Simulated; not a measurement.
TaN (space group P-6m2, No. 187)

```cif
data_NTa
_chemical_formula_sum 'Ta1 N1'
_space_group_name_H-M_alt 'P 1'
_space_group_IT_number 1
_cell_length_a 2.95007
_cell_length_b 2.95007
_cell_length_c 2.89773
_cell_angle_alpha 90.000
_cell_angle_beta 90.000
_cell_angle_gamma 120.000
loop_
_space_group_symop_operation_xyz
  'x, y, z'
loop_
_atom_site_label
_atom_site_type_symbol
_atom_site_fract_x
_atom_site_fract_y
_atom_site_fract_z
_atom_site_occupancy
Ta1 Ta 0.00000 0.00000 0.50000 1
N1 N 0.66667 0.33333 0.00000 1
```

All numbers come from plane-wave PAW DFT at the PBE level (unnamed code 420 eV), spin-orbit coupling left out, earlier PAW set. Settings: 13×13×11 k-points, 0.05 eV Fermi–Dirac smearing.

```json
{
  "volume_per_atom": "10.92 Å³",
  "density": "14.82 g/cm³",
  "band_gap": "zero",
  "total_energy": "-5159.759 eV/atom (σ→0; compares only within this code and set-up)"
}
```

Spin-orbit coupling, missing from the scalar runs, can matter with Ta. Stability against distortions was not tested. The final runs are not spin-polarised. This is not the structure that TaN has at room temperature and ambient pressure. The zero or small gap of TaN can change with the level of theory.
